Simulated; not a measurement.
Input:

```
CELL_PARAMETERS angstrom
      3.79638     0.00000     0.00000
     -1.89819     3.28776     0.00000
      0.00000     0.00000     6.26564
ATOMIC_POSITIONS crystal
  Zr 0.00000 0.00000 0.00000
  Se 0.66667 0.33333 0.75026
  Se 0.33333 0.66667 0.24974
```

All values below come from r2SCAN+D4 with spin-orbit coupling, rigid bands (plane waves, PAW). Cell: cell and atoms relaxed with r2SCAN+d4.

Question: What conductivity effective mass do dilute electrons have at 300 K?

Answer: 0.44 (x), 0.44 (y), 1.55 (z) mₑ.

Question: Predict the hole conductivity mass (n e² τ/σ) at 300 K, by direction if it differs.

Answer: 0.42 (x), 0.42 (y), 0.58 (z) mₑ.

Question: And the band gap?

Answer: 0.56 eV at this level; semilocal functionals usually fall short of the measured gap.

Rigid bands, one relaxation time for all states, no polarons. Geometry: cell and atoms relaxed with r2SCAN+D4.

Formula and space group known from diffraction (Crystallography Open Database), not checked to be the room-temperature form: ZrSe2 (P-3m1).
